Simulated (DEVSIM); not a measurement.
Device: Co/Ta2O5/SiO2/n-Si capacitor, at 300 K.

```
layer (left to right)  material  thickness (nm)  Nd (cm⁻³)
---------------------  --------  --------------  ---------
1                         Ta2O5            5.00          -
2                          SiO2           0.720          -
3                            Si            1200     2.3e17
```

Metal gate on the left, work function 5 eV. Fixed charge at the semiconductor interface -3.6e11 cm⁻² (in units of +e); no interface traps.

The device is made up for the run: typed textbook-type constants, with dimensions and the other settings drawn at random. Values at 300 K.

```
parameter      Ta2O5  SiO2       Si
-------------  -----  ----  -------
gap (eV)         4.4     9    1.124
affinity (eV)    3.3   0.9     4.05
permittivity      24   3.9     11.7
Nc (cm⁻³)          -     -  2.86e19
Nv (cm⁻³)          -     -   3.1e19
```

DEVSIM, 1D Poisson equation in equilibrium, Boltzmann statistics, complete ionisation; no quantum confinement or tunnelling. Metal contacts follow the ideal Schottky-Mott rule: no Fermi-level pinning, no interface dipoles.

### Question
Tabulate band edges, carrier densities and field at 0.2 V on the gate.

### Answer
Energies count from the Fermi level of the right contact; mesh points crowd at the junctions.

```json
[
 {"x (μm)": "0.000", "Ec (eV)": "1.500", "Ev (eV)": "-2.900", "n (cm⁻³)": "< 1e2", "p (cm⁻³)": "< 1e2", "field (V/cm)": "-68000"},
 {"x (μm)": "0.001009", "Ec (eV)": "1.493", "Ev (eV)": "-2.907", "n (cm⁻³)": "< 1e2", "p (cm⁻³)": "< 1e2", "field (V/cm)": "-68000"},
 {"x (μm)": "0.002475", "Ec (eV)": "1.483", "Ev (eV)": "-2.917", "n (cm⁻³)": "< 1e2", "p (cm⁻³)": "< 1e2", "field (V/cm)": "-68000"},
 {"x (μm)": "0.003974", "Ec (eV)": "1.473", "Ev (eV)": "-2.927", "n (cm⁻³)": "< 1e2", "p (cm⁻³)": "< 1e2", "field (V/cm)": "-68000"},
 {"x (μm)": "0.005197", "Ec (eV)": "3.858", "Ev (eV)": "-5.142", "n (cm⁻³)": "< 1e2", "p (cm⁻³)": "< 1e2", "field (V/cm)": "-420000"},
 {"x (μm)": "0.005568", "Ec (eV)": "3.842", "Ev (eV)": "-5.158", "n (cm⁻³)": "< 1e2", "p (cm⁻³)": "< 1e2", "field (V/cm)": "-420000"},
 {"x (μm)": "0.006555", "Ec (eV)": "0.670", "Ev (eV)": "-0.454", "n (cm⁻³)": "1.6e8", "p (cm⁻³)": "7.2e11", "field (V/cm)": "-190000"},
 {"x (μm)": "0.009886", "Ec (eV)": "0.608", "Ev (eV)": "-0.516", "n (cm⁻³)": "1.8e9", "p (cm⁻³)": "6.6e10", "field (V/cm)": "-180000"},
 {"x (μm)": "0.01540", "Ec (eV)": "0.514", "Ev (eV)": "-0.610", "n (cm⁻³)": "6.7e10", "p (cm⁻³)": "1.7e9", "field (V/cm)": "-160000"},
 {"x (μm)": "0.02662", "Ec (eV)": "0.356", "Ev (eV)": "-0.768", "n (cm⁻³)": "3.0e13", "p (cm⁻³)": "3800000", "field (V/cm)": "-120000"},
 {"x (μm)": "0.04946", "Ec (eV)": "0.171", "Ev (eV)": "-0.953", "n (cm⁻³)": "3.8e16", "p (cm⁻³)": "3100", "field (V/cm)": "-42000"},
 {"x (μm)": "0.1244", "Ec (eV)": "0.125", "Ev (eV)": "-0.999", "n (cm⁻³)": "2.3e17", "p (cm⁻³)": "510", "field (V/cm)": "-12"},
 {"x (μm)": "0.2483", "Ec (eV)": "0.125", "Ev (eV)": "-0.999", "n (cm⁻³)": "2.3e17", "p (cm⁻³)": "510", "field (V/cm)": "≈ 0"},
 {"x (μm)": "0.5007", "Ec (eV)": "0.125", "Ev (eV)": "-0.999", "n (cm⁻³)": "2.3e17", "p (cm⁻³)": "510", "field (V/cm)": "≈ 0"},
 {"x (μm)": "0.9213", "Ec (eV)": "0.125", "Ev (eV)": "-0.999", "n (cm⁻³)": "2.3e17", "p (cm⁻³)": "510", "field (V/cm)": "≈ 0"},
 {"x (μm)": "1.071", "Ec (eV)": "0.125", "Ev (eV)": "-0.999", "n (cm⁻³)": "2.3e17", "p (cm⁻³)": "510", "field (V/cm)": "≈ 0"},
 {"x (μm)": "1.140", "Ec (eV)": "0.125", "Ev (eV)": "-0.999", "n (cm⁻³)": "2.3e17", "p (cm⁻³)": "510", "field (V/cm)": "≈ 0"},
 {"x (μm)": "1.174", "Ec (eV)": "0.125", "Ev (eV)": "-0.999", "n (cm⁻³)": "2.3e17", "p (cm⁻³)": "510", "field (V/cm)": "≈ 0"},
 {"x (μm)": "1.194", "Ec (eV)": "0.125", "Ev (eV)": "-0.999", "n (cm⁻³)": "2.3e17", "p (cm⁻³)": "510", "field (V/cm)": "≈ 0"},
 {"x (μm)": "1.201", "Ec (eV)": "0.125", "Ev (eV)": "-0.999", "n (cm⁻³)": "2.3e17", "p (cm⁻³)": "510", "field (V/cm)": "≈ 0"},
 {"x (μm)": "1.204", "Ec (eV)": "0.125", "Ev (eV)": "-0.999", "n (cm⁻³)": "2.3e17", "p (cm⁻³)": "510", "field (V/cm)": "≈ 0"},
 {"x (μm)": "1.206", "Ec (eV)": "0.125", "Ev (eV)": "-0.999", "n (cm⁻³)": "2.3e17", "p (cm⁻³)": "510", "field (V/cm)": "≈ 0"}
]
```
